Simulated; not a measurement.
A structure of wurtzite ZnS, (0001) cell, strained to CdO (ZnS held in this type, which need not be the stable form; held in plane at the lattice of CdO) off equilibrium:

```yaml
crystal:
  lattice:
    - [3.66995, 0.00000, 0.00000]
    - [-1.83498, 3.17827, 0.00000]
    - [0.00000, 0.00000, 6.47791]
  atoms:
    - { symbol: Zn, position: [0.33333, 0.66667, 0.00000] }
    - { symbol: S, position: [0.33333, 0.66667, 0.37600] }
    - { symbol: Zn, position: [0.66667, 0.33333, 0.50000] }
    - { symbol: S, position: [0.66667, 0.33333, 0.87600] }
```

Computed with PBE (plane waves to 420 eV, PAW). Spin–orbit coupling is left out. Its k-point mesh 12×12×5, Fermi–Dirac width 0.01 eV.

What forces act on the atoms (eV/Å, in the order given), and what is the pressure?


| atom | Fx | Fy | Fz |
|---|---|---|---|
| Zn1 | 0.000 | 0.000 | 0.532 |
| S2 | 0.000 | 0.000 | -0.532 |
| Zn3 | 0.000 | 0.000 | 0.532 |
| S4 | 0.000 | 0.000 | -0.532 |

Pressure: 6.10 GPa.
